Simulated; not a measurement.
# La under a change: Li on a La site, symmetric start

The reference is a 16-atom supercell of La (space group P6_3/mmc, No. 194; a = 3.7703 Å, c = 12.0810 Å) at its relaxed geometry.

The change: a neutral Li on a La site, symmetric start, atoms relaxed at fixed cell.

The values are results of PBE (PAW; 420 eV plane waves; no spin-orbit coupling), not measurements. Settings: 6×6×6 k-points, 0.05 eV Fermi–Dirac smearing.

The pressure decreases by 0.59 GPa, from -0.1 GPa to -0.6 GPa and the energy gained by relaxation is 0.01 eV. The mean distance from the defect site to its nearest host atoms drops by 0.028 Å to 3.70 Å.

The cell is small, so the values are those of an ordered compound at a high defect concentration; dilute-limit values will differ. The defect started on the symmetric site and kept its symmetry, so it may sit on a saddle. The defect cell is not spin-polarised.
